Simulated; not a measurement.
# Smallest direct gap on the k points sampled of cubic perovskite CsPbF₃ at several levels of theory

No measured value is used here.

```json
[
 {"level (code)": "LDA+SOC", "value (eV)": "1.46"},
 {"level (code)": "BLYP", "value (eV)": "2.81"},
 {"level (code)": "HSE06+SOC", "value (eV)": "2.60"},
 {"level (code)": "Hartree–Fock", "value (eV)": "9.91"},
 {"level (code)": "G0W0@PBEsol", "value (eV)": "4.72 ± 0.02"}
]
```

Computed values are for a static lattice. Levels without +SOC have no spin–orbit coupling; where heavier elements are present it shifts gaps, mostly down, and can invert bands.  A ± on a computed value is a rough bar: the spread of its extrapolation, a floor set from checks against published values, or a statistical error. G0W0@PBEsol: filled d or f shells below the valence bands can shift G0W0 gaps through exchange with them, which wasn't tested here. Values are at a fixed cell, not relaxed at this level and not confirmed as the measured one; G0W0@PBEsol at the measured cell. Cutoffs and k meshes differ between the levels. The program's density-functional and Hartree–Fock values are scalar-relativistic unless marked +SOC, with PAW data made under PBE.

The program is a code for electronic structure.
